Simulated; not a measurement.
Substrate model: Si(100) surface of dimers buckled in the p(2x2) pattern, one row of 4 dimers, 5 layers, bottom layer H-capped and fixed; cell 7.7 x 15.3 Å; about 6 Å thick over the host's atoms, 24 atoms held; the lower dihydride is canted and the layers over it are shifted sideways by a few tenths of an Å, alike in all states. Method: PBE-D3(BJ) (plane waves to 420 eV, PAW). k mesh 2 x 1 x 1. The slab states were run without spin polarisation. Results hold for this slab, coverage and mesh. Electronic energies at 0 K: ends relaxed, saddle points by climbing-image NEB or a search from the band's top, no zero-point energy. A partial Hessian shows a single imaginary mode at the top, within the atoms moved. The ends were relaxed from one prepared geometry each.

Consider this step: the adsorbed fragment of NH3 loses a further H to the nearest free site, starting from the product of an earlier step (NH3 dissociates at its N-H bond, N on Si and H on Si (intradimer)).

Start:

```
atom    x (Å)  y (Å)  z (Å)
------  -----  -----  -----
Si(1)   1.994  4.462  7.175
Si(3)   4.222  4.497  7.878
Si(6)   4.693  2.672  6.429
Si(7)   4.686  6.334  6.418
Si(30)  4.196  8.314  7.600
N(a0)   4.998  8.309  9.143
H(a1)   1.185  8.306  9.012
H(a2)   4.937  7.474  9.724
H(a3)   4.958  9.151  9.714
```

End:

```
atom    x (Å)  y (Å)   z (Å)
------  -----  -----  ------
Si(1)   1.796  4.443   7.176
Si(3)   4.148  4.548   7.593
Si(6)   4.737  2.613   6.400
Si(7)   4.723  6.473   6.377
Si(30)  4.212  8.307   7.771
N(a0)   4.948  7.915   9.215
H(a1)   1.102  8.250   8.991
H(a2)   4.494  4.461   9.044
H(a3)   4.700  8.469  10.041
```

Q: Give the geometry at the top of the path.

A: 
```
atom    x (Å)  y (Å)  z (Å)
------  -----  -----  -----
Si(1)    1.88   4.50   7.17
Si(3)    4.20   4.65   7.70
Si(6)    4.78   2.66   6.52
Si(7)    4.66   6.42   6.23
Si(30)   4.16   8.13   7.75
N(a0)    4.80   7.41   9.13
H(a1)    1.08   8.24   8.99
H(a2)    4.56   5.52   8.97
H(a3)    4.46   7.68  10.06
```
It lies 2.04 eV over the start.
